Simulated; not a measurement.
**PbO2: tensor shear ε_xz = +1.33 %**

The reference is PbO2 in the rutile structure (space group P4_2/mnm, No. 136; a = 5.082 Å, c = 3.444 Å). Axes: x, y, z lie along a, b, c of the conventional cell.

Now apply this change: a pure shear with ε_xz = ε_zx = 0.0133; the atoms relax in the strained cell.

Computed with PBE (PAW, spin-orbit coupling left out). Γ-centred 9×9×14 mesh, Fermi–Dirac width 0.05 eV.

The volume per atom remains 14.82 Å³ and the space group goes from P4_2/mnm (No. 136) to P2_1/c (No. 14). The shortest interatomic distance falls by 0.025 bohr (4.170 bohr → 4.145 bohr) and the energy rises by 1.2 meV/atom. The pressure (mean of the normal stresses, compression positive) stays 0.0 GPa and the band gap remains zero. The largest internal atomic displacement is 0.055 Å and the stress (xx, yy, zz, yz, xz, xy; compression positive) amounts to (-0.1, 0.1, -0.1, 0.0, -1.0, 0.0) GPa (rough).

Final structure:

```
CELL_PARAMETERS angstrom
      5.08163     0.00000     0.06759
      0.00000     5.08163     0.00000
      0.04580     0.00000     3.44364
ATOMIC_POSITIONS crystal
  Pb 0.00000 0.00000 0.00000
  Pb 0.50000 0.50000 0.50000
  O  0.30040 0.31545 0.00260
  O  0.80040 0.18455 0.50260
  O  0.19960 0.81545 0.49740
  O  0.69960 0.68455 0.99740
```

Without a gap, meshes like the base's 9×9×14 leave anisotropic stresses uncertain by several tenths of a GPa, and small strain energies with them. Spin-orbit coupling, missing from the scalar runs, can matter with Pb. No phonon test of stability was made. All final runs are without spin polarisation. Gaps under 0.05 eV, about the width of the smearing, are given as zero. A zero or small gap of PbO2 can be the functional's error rather than a property of the material.
